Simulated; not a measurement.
The reference is LiTaO₃ (space group R3c, No. 161; a = 5.192 Å, c = 13.922 Å (hexagonal axes)).

(Cell as relaxed with PBE.)

Levels (PAW): PBE (420 eV, no SOC); r2SCAN (500 eV, spin-orbit coupling left out).

Each level relaxes its own structure.

```json
[
 {"base": "volume per atom", "PBE": "10.83 Å³", "r2SCAN": "10.51 Å³"},
 {"base": "lattice parameter a", "PBE": "519.2 pm", "r2SCAN": "513.7 pm"}
]
```

It is then changed as follows: a hydrostatic pressure of 0.7 GPa.

```json
[
 {"quantity": "c/a ratio", "PBE": "2.684", "r2SCAN": "…"},
 {"quantity": "shortest interatomic distance", "PBE": "192.2 pm", "r2SCAN": "…"}
]
```

Task: What does r2SCAN give?

Result: 
- c/a ratio, r2SCAN: 2.689
- shortest interatomic distance, r2SCAN: 191.0 pm

PBE's c/a ratio lies 0.005 below r2SCAN's; PBE's shortest interatomic distance lies 1.2 pm above r2SCAN's (0.6 %). Neither level is exact; r2SCAN is the comparison here, not a measurement.

Load acts through the strain it causes; cell and atoms are relaxed under it. Stability against distortions was not tested.
